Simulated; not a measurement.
LiCl (rock salt), cell Li32Cl32, begun in the crystal structure [in the run: it stayed crystalline; mean temperature 664 K (target 660 K)]; MD at a mean temperature of 664 K and a mean pressure of 0.0 GPa, 7.5 ps sampled (in preparation the cell's shape was held), k-points: Γ only, no spin polarisation or spin-orbit coupling.

Prepared at the same level. Nuclei are classical, so zero-point motion is missing. On the run's last frame a denser k-mesh moved the forces by 0.003 eV/Å rms, the static pressure by -0.07 GPa and the free energy by -2 meV/atom, which is about how far such values are converged. Warnings of the run: stress scf threshold loose, symmetry auto disabled.

### Question
What coordination of Cl (bonds up to Cl-Li 3.78 Å); first peak of g(Cl-Li); first peak of g(Li-Li); first peak of g(Cl-Cl) does PBE give?

### Answer

- coordination of Cl (bonds up to Cl-Li 3.78 Å) = 6.00 (6-fold 88 %, 5-fold 6 %, 7-fold 6 %)
- first peak of g(Cl-Li) = 2.44 Å, height 3.6
- first peak of g(Li-Li) = 3.70 Å, height 2.7
- first peak of g(Cl-Cl) = 3.74 Å, height 3.8
